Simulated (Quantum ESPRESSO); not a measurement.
**A self-consistent single point of InRu₃ (P6_3/mmc, 8 atoms in the cell) with Quantum ESPRESSO**

Method: LDA (PZ), GBRV 1.5 ultrasoft (LDA) pseudopotentials (plane waves; Quantum ESPRESSO).

Input:

```fortran
&control
   calculation = 'scf',
   prefix = 'run',
   outdir = './tmp',
   pseudo_dir = './',
   verbosity = 'high',
   tprnfor = .true.,
   tstress = .true.,
/
&system
   ibrav = 4,
   celldm(1) = 10.63577565,
   celldm(3) = 0.8054070343,
   nat = 8,
   ntyp = 2,
   ecutwfc = 40,
   ecutrho = 320,
   occupations = 'smearing',
   smearing = 'gaussian',
   degauss = 0.0073499,
   nspin = 2,
   starting_magnetization(2) = 0.125,
/
&electrons
   conv_thr = 1.0d-10,
   mixing_beta = 0.3,
/
ATOMIC_SPECIES
In   114.8180  in_lda_v1.4.uspp.F.UPF
Ru   101.0700  ru_lda_v1.2.uspp.F.UPF
ATOMIC_POSITIONS crystal
In    0.66666667    0.33333333    0.25000000
In    0.33333333    0.66666667    0.75000000
Ru    0.16524500    0.33049000    0.25000000
Ru    0.83475500    0.66951000    0.75000000
Ru    0.83475500    0.16524500    0.75000000
Ru    0.16524500    0.83475500    0.25000000
Ru    0.66951000    0.83475500    0.25000000
Ru    0.33049000    0.16524500    0.75000000
K_POINTS automatic
6 6 6  0 0 0
```

Output (repeated stretches shortened):

```
     G-vector sticks info
     --------------------
     sticks:   dense  smooth     PW     G-vecs:    dense   smooth      PW
     Sum        2503    1261    367                81187    28739    4537

     bravais-lattice index     =            4
     lattice parameter (alat)  =      10.6358  a.u.
     unit-cell volume          =     839.1770 (a.u.)^3
     number of atoms/cell      =            8
     number of atomic types    =            2
     number of electrons       =       122.00
     number of Kohn-Sham states=           73
     kinetic-energy cutoff     =      40.0000  Ry
     charge density cutoff     =     320.0000  Ry
     scf convergence threshold =      1.0E-10
     mixing beta               =       0.3000
     number of iterations used =            8  plain     mixing
     Exchange-correlation= SLA  PZ   NOGX NOGC
                           (   1   1   0   0   0   0   0)

     crystal axes: (cart. coord. in units of alat)
               a(1) = (   1.000000   0.000000   0.000000 )
               a(2) = (  -0.500000   0.866025   0.000000 )
               a(3) = (   0.000000   0.000000   0.805407 )

     reciprocal axes: (cart. coord. in units 2 pi/alat)
               b(1) = (  1.000000  0.577350 -0.000000 )
               b(2) = (  0.000000  1.154701  0.000000 )
               b(3) = (  0.000000 -0.000000  1.241608 )

     ./in_lda_v1.4.uspp.F.UPF
     Pseudo is Ultrasoft + core correction, Zval = 13.0
     Using radial grid of  889 points,  6 beta functions with:
     Q(r) pseudized with  6 coefficients,  rinner =    1.400   1.400   1.400
                                                       1.400   1.400

     ./ru_lda_v1.2.uspp.F.UPF
     Pseudo is Ultrasoft + core correction, Zval = 16.0
     Using radial grid of  967 points,  6 beta functions with:
     Q(r) pseudized with  8 coefficients,  rinner =    1.300   1.300   1.300
   [... lines left out ...]
         2        In     tau(   2) = (  0.3333333  0.6666667  0.7500000  )
         3        Ru     tau(   3) = (  0.1652450  0.3304900  0.2500000  )
         4        Ru     tau(   4) = (  0.8347550  0.6695100  0.7500000  )
         5        Ru     tau(   5) = (  0.8347550  0.1652450  0.7500000  )
         6        Ru     tau(   6) = (  0.1652450  0.8347550  0.2500000  )
         7        Ru     tau(   7) = (  0.6695100  0.8347550  0.2500000  )
         8        Ru     tau(   8) = (  0.3304900  0.1652450  0.7500000  )

     number of k points=    28  Gaussian smearing, width (Ry)=  0.0073
                       cart. coord. in units 2pi/alat
        k(    1) = (   0.0000000   0.0000000   0.0000000), wk =   0.0046296
        k(    2) = (   0.0000000   0.0000000   0.2069347), wk =   0.0092593
        k(    3) = (   0.0000000   0.0000000   0.4138694), wk =   0.0092593
   [... 25 lines left out ...]

     Dense  grid:    81187 G-vectors     FFT dimensions: (  64,  64,  50)

     Smooth grid:    28739 G-vectors     FFT dimensions: (  45,  45,  36)

     Initial potential from superposition of free atoms

     starting charge     112.9999, renormalised to     122.0000

     negative rho (up, down):  2.457E-01 1.911E-01
     Self-consistent Calculation

     iteration #  1     ecut=    40.00 Ry     beta= 0.30
     Davidson diagonalization with overlap

---- Real-time Memory Report at c_bands before calling an iterative solver
           327 MiB given to the printing process from OS
           302 MiB allocation reported by mallinfo(arena+hblkhd)
------------------
     ethr =  1.00E-02,  avg # of iterations =  2.3

     negative rho (up, down):  2.328E-01 1.975E-01

     total energy              =   -1431.60413608 Ry
     estimated scf accuracy    <      14.09656452 Ry

     total magnetization       =     5.10 Bohr mag/cell
     absolute magnetization    =     5.17 Bohr mag/cell

     iteration #  2     ecut=    40.00 Ry     beta= 0.30
     Davidson diagonalization with overlap

---- Real-time Memory Report at c_bands before calling an iterative solver
           569 MiB given to the printing process from OS
           333 MiB allocation reported by mallinfo(arena+hblkhd)
------------------
     ethr =  1.00E-02,  avg # of iterations =  2.0

   [... lines left out ...]

     total magnetization       =     0.98 Bohr mag/cell
     absolute magnetization    =     0.99 Bohr mag/cell

     iteration # 19     ecut=    40.00 Ry     beta= 0.30
     Davidson diagonalization with overlap

---- Real-time Memory Report at c_bands before calling an iterative solver
           579 MiB given to the printing process from OS
           348 MiB allocation reported by mallinfo(arena+hblkhd)
------------------
     ethr =  4.48E-13,  avg # of iterations =  2.3

     negative rho (up, down):  2.069E-01 2.097E-01

     Magnetic moment per site  (integrated on atomic sphere of radius R)
     atom   1 (R=0.205)  charge= 11.1392  magn=  0.0013
     atom   2 (R=0.205)  charge= 11.1392  magn=  0.0013
     atom   3 (R=0.204)  charge= 14.2450  magn=  0.1542
     atom   4 (R=0.204)  charge= 14.2450  magn=  0.1542
     atom   5 (R=0.204)  charge= 14.2450  magn=  0.1542
     atom   6 (R=0.204)  charge= 14.2450  magn=  0.1542
     atom   7 (R=0.204)  charge= 14.2450  magn=  0.1542
     atom   8 (R=0.204)  charge= 14.2450  magn=  0.1542
     End of self-consistent calculation

 ------ SPIN UP ------------

          k = 0.0000 0.0000 0.0000 (  3629 PWs)   bands (ev):

   -53.0629 -52.9942 -52.9942 -52.9864 -52.9566 -52.9566 -23.3895 -23.3746
   -23.2734 -23.1934 -23.1934 -23.1523 -23.1523 -23.1321 -23.1321 -22.9806
   -22.9510 -22.9510 -22.8742 -22.8624 -22.8624 -22.8370 -22.8370 -22.8055
   [... 7 lines left out ...]

     occupation numbers
     1.0000   1.0000   1.0000   1.0000   1.0000   1.0000   1.0000   1.0000
     1.0000   1.0000   1.0000   1.0000   1.0000   1.0000   1.0000   1.0000
     1.0000   1.0000   1.0000   1.0000   1.0000   1.0000   1.0000   1.0000
   [... 7 lines left out ...]

          k = 0.0000 0.0000 0.2069 (  3599 PWs)   bands (ev):

   -53.0578 -52.9916 -52.9916 -52.9915 -52.9591 -52.9591 -23.3869 -23.3706
   -23.2523 -23.2451 -23.2451 -23.1629 -23.1629 -23.0810 -23.0810 -22.9690
   -22.9420 -22.9420 -22.9034 -22.8623 -22.8623 -22.8341 -22.8341 -22.8174
   [... 7 lines left out ...]

     occupation numbers
     1.0000   1.0000   1.0000   1.0000   1.0000   1.0000   1.0000   1.0000
     1.0000   1.0000   1.0000   1.0000   1.0000   1.0000   1.0000   1.0000
     1.0000   1.0000   1.0000   1.0000   1.0000   1.0000   1.0000   1.0000
   [... 7 lines left out ...]

   [... 26 blocks of this kind left out ...]

 ------ SPIN DOWN ----------

          k = 0.0000 0.0000 0.0000 (  3629 PWs)   bands (ev):

   -52.9485 -52.8796 -52.8796 -52.8718 -52.8420 -52.8420 -23.2663 -23.2486
   -23.1498 -23.0667 -23.0667 -23.0531 -23.0531 -23.0260 -23.0260 -22.8840
   -22.8232 -22.8232 -22.7460 -22.7401 -22.7401 -22.7216 -22.7216 -22.7084
   [... 7 lines left out ...]

     occupation numbers
     1.0000   1.0000   1.0000   1.0000   1.0000   1.0000   1.0000   1.0000
     1.0000   1.0000   1.0000   1.0000   1.0000   1.0000   1.0000   1.0000
     1.0000   1.0000   1.0000   1.0000   1.0000   1.0000   1.0000   1.0000
   [... 7 lines left out ...]

          k = 0.0000 0.0000 0.2069 (  3599 PWs)   bands (ev):

   -52.9434 -52.8770 -52.8770 -52.8769 -52.8445 -52.8445 -23.2636 -23.2453
   -23.1311 -23.1311 -23.1280 -23.0553 -23.0553 -22.9686 -22.9686 -22.8724
   [... lines left out ...]
     the Fermi energy is    19.4097 ev
!    total energy              =   -1432.62905122 Ry
   [... lines left out ...]
     ewald contribution        =   -1142.85101706 Ry

     total magnetization       =     0.98 Bohr mag/cell
     absolute magnetization    =     0.99 Bohr mag/cell

     convergence has been achieved in  19 iterations

     negative rho (up, down):  2.069E-01 2.097E-01

     Forces acting on atoms (cartesian axes, Ry/au):

     atom    1 type  1   force =     0.00000000    0.00000000   -0.00000000
     atom    2 type  1   force =     0.00000000    0.00000000    0.00000000
     atom    3 type  2   force =     0.00000000   -0.00359376   -0.00000000
     atom    4 type  2   force =     0.00000000    0.00359376    0.00000000
     atom    5 type  2   force =     0.00311229   -0.00179688   -0.00000000
     atom    6 type  2   force =    -0.00311229    0.00179688    0.00000000
     atom    7 type  2   force =     0.00311229    0.00179688    0.00000000
     atom    8 type  2   force =    -0.00311229   -0.00179688   -0.00000000

     Total force =     0.008803     Total SCF correction =     0.000041

     negative rho (up, down):  2.069E-01 2.097E-01
          total   stress  (Ry/bohr**3)                   (kbar)     P=     -161.90
  -0.00109643  -0.00000000   0.00000000         -161.29       -0.00        0.00
  -0.00000000  -0.00109643   0.00000000           -0.00     -161.29        0.00
   0.00000000   0.00000000  -0.00110890            0.00        0.00     -163.13

   JOB DONE.
```

The run converged in 19 iterations.

The starting cell comes from a database of computed structures (which also holds hypothetical and non-ambient phases and stackings), without a prior relaxation at this level. The moments shrank to a small part of their start, a low-spin state that need not be the lowest. With a pressure of about -16 GPa the cell is away from its equilibrium volume at this level.

Cost on one core of a shared machine: roughly 9 min.
